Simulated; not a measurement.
Start of a relaxation of In-slab on WSe2 (a run towards one local minimum of the spacing) (WSe2 trigonal-prismatic (1H); the planes next to the gap being Se below and In above; layers strained to one cell):

```xyz
21
Lattice="5.6906 0.0000 0.0000 -2.8453 4.9282 0.0000 0.0000 0.0000 32.4010" Properties=species:S:1:pos:R:3 pbc="T T T"
Se    -0.9484     4.9282     9.0000
Se     1.8969     3.2855     9.0000
Se    -0.9484     1.6427     9.0000
W      0.9484     1.6427    10.6800
W      0.9484     4.9282    10.6800
W     -1.8969     3.2855    10.6800
Se    -0.9484     4.9282    12.3600
Se     1.8969     3.2855    12.3600
Se    -0.9484     1.6427    12.3600
In     0.9484     1.6427    15.2600
In     0.9484     4.9282    15.2600
In    -1.8969     3.2855    15.2600
In     1.8969     3.2855    17.9735
In     4.7422     1.6427    17.9735
In    -0.9484     4.9282    17.9735
In     2.8453     1.6427    20.6871
In     0.0000     0.0000    20.6871
In     0.0000     3.2855    20.6871
In     0.9484     1.6427    23.4006
In     0.9484     4.9282    23.4006
In    -1.8969     3.2855    23.4006
```

Level of theory: PBE+D3(BJ) (plane waves to 420 eV, PAW). Spin–orbit coupling is left out. Its k-point mesh 9×9×1, Fermi–Dirac width 0.05 eV. A dipole correction is on.

Held fixed: the whole cell; x and y of atoms 16, 17, 18, 19, 20, 21 are held; free forces relaxed under 0.012 eV/Å.

### Question
What does it relax into, and how much energy is released?

### Answer
The energy falls by 0.045 eV, and the end has space group P3m1, which the start had and the run cannot lower; the largest move of an atom within the cell is 0.103 Å (Se1).

```xyz
21
Lattice="5.6906 0.0000 0.0000 -2.8453 4.9282 0.0000 0.0000 0.0000 32.4010" Properties=species:S:1:pos:R:3 pbc="T T T"
Se    -0.9484     4.9282     8.8970
Se     1.8969     3.2855     8.8970
Se    -0.9484     1.6427     8.8970
W      0.9484     1.6427    10.5819
W      0.9484     4.9282    10.5819
W     -1.8969     3.2855    10.5819
Se    -0.9484     4.9282    12.2724
Se     1.8969     3.2855    12.2724
Se    -0.9484     1.6427    12.2724
In     0.9484     1.6427    15.3514
In     0.9484     4.9282    15.3514
In    -1.8969     3.2855    15.3514
In     1.8969     3.2855    18.0684
In     4.7422     1.6427    18.0684
In    -0.9484     4.9282    18.0684
In     2.8453     1.6427    20.7375
In     0.0000     0.0000    20.7375
In     0.0000     3.2855    20.7375
In     0.9484     1.6427    23.4527
In     0.9484     4.9282    23.4527
In    -1.8969     3.2855    23.4527
```
